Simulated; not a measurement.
How far PBE and r2SCAN part for PbSe, Pb on a Se site (antisite)

Start from a 16-atom supercell of PbSe in the rock salt structure (space group Fm-3m, No. 225; a = 6.218 Å) at its relaxed geometry.

(Cell as relaxed with PBE.)

Levels (PAW): PBE (420 eV, scalar-relativistic without spin-orbit coupling); r2SCAN (500 eV, no spin-orbit coupling).

Each level relaxes its own structure.

One thing is altered: a neutral Pb on a Se site (antisite), atoms relaxed at fixed cell, starting from a slightly rattled geometry.

| quantity | PBE | r2SCAN |
|---|---|---|
| pressure | 0.7 GPa | 0.6 GPa |
| largest displacement of a host atom from its site in the perfect cell | 0.07 Å | 0.05 Å |

The two differ in detail. Neither level is exact; r2SCAN is the comparison here, not a measurement.

The magnetic state is the one reached from the starting moments; the real material's order can differ, and small cells can't hold many antiferromagnetic ones. In so small a cell the defect repeats every few ångströms: this is an ordered compound, not a dilute defect. The mesh was chosen for an insulator and is coarse for the gapless case. With r2SCAN the defect cell ends with a total moment of about 0.5 µB, of which only about 0.09 µB sits on the antisite Pb; another magnetic solution may exist.
